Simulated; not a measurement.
A geometry from early in the relaxation of the (110) surface of germanium, Br on every dangling bond (bottom of the slab: built like the top, H on every dangling bond, free).

```xyz
18
Lattice="4.0729 0.0000 0.0000 0.0000 5.7600 0.0000 0.0000 0.0000 32.0000" Properties=species:S:1:pos:R:3 pbc="T T T"
Ge     0.0000     0.0000     9.3879
Ge     2.0365     4.3200     9.3879
Ge     2.0365     2.8800    11.4244
Ge     0.0000     1.4400    11.4244
Ge     0.0000     0.0000    13.4608
Ge     2.0365     4.3200    13.4608
Ge     2.0365     2.8800    15.4973
Ge     0.0000     1.4400    15.4973
Ge     0.0000     0.0000    17.5338
Ge     2.0365     4.3200    17.5338
Ge     2.0365     2.8800    19.5702
Ge     0.0000     1.4400    19.5702
Ge     0.0000     0.0000    21.6067
Ge     2.0365     4.3200    21.6067
H      0.0000     0.9064     8.1060
H      2.0365     3.4136     8.1060
Br     0.0000     0.7270    23.8940
Br     2.0365     3.5930    23.8940
```

Model: 18-atom slab, 15.8 Å thick at the start with caps and adatoms, 7x5x1 mesh, Fermi-Dirac 0.025 eV, dipole correction, one frame; start symmetry kept, larger cells not searched; no spin, no spin-orbit, no U.

Task: Which of the free atoms feel forces over three tenths of the largest in PBE, and what are they? Held atoms (counted from 1): 7, 8.

Result: 

```tsv
atom	Fx (eV/Å)	Fy	Fz
Br17	0.00	0.06	-0.93
Br18	0.00	-0.06	-0.93
Ge13	0.00	-0.41	0.76
Ge14	0.00	0.41	0.76
Ge11	0.00	-0.27	0.09
Ge12	0.00	0.27	0.09
```
